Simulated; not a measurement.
# BN in the wurtzite structure (space group P6_3mc, No. 186)

```cif
data_B2N2
_chemical_formula_sum 'B2 N2'
_space_group_name_H-M_alt 'P63mc'
_space_group_IT_number 186
_space_group_name_Hall 'P 6c -2c'
_cell_length_a 2.54333
_cell_length_b 2.54333
_cell_length_c 4.20685
_cell_angle_alpha 90.000
_cell_angle_beta 90.000
_cell_angle_gamma 120.000
loop_
_atom_site_label
_atom_site_type_symbol
_atom_site_symmetry_multiplicity
_atom_site_Wyckoff_symbol
_atom_site_fract_x
_atom_site_fract_y
_atom_site_fract_z
_atom_site_occupancy
B1 B 2 b 0.33333 0.66667 0.49990 1
N1 N 2 b 0.33333 0.66667 0.12530 1
```

The values are results of Kohn–Sham DFT with the r2SCAN functional, run with PAW and 500 eV plane waves, no spin-orbit coupling, earlier PAW set, not measurements. Settings: 15×15×8 k-points, 0.05 eV Fermi–Dirac smearing.

```yaml
volume_per_atom: 5.89 Å³
density: 3.50 g/cm³
band_gap: 5.74 eV, indirect, Γ → K
electron_mass: 0.30 mₑ along c, 0.50 mₑ across
total_energy: -271.985 eV/atom (σ→0; compares only within this code and set-up)
```

Masses are band curvatures over ±0.01 Å⁻¹ around the edge. Whether these cells are dynamically stable was not tested.
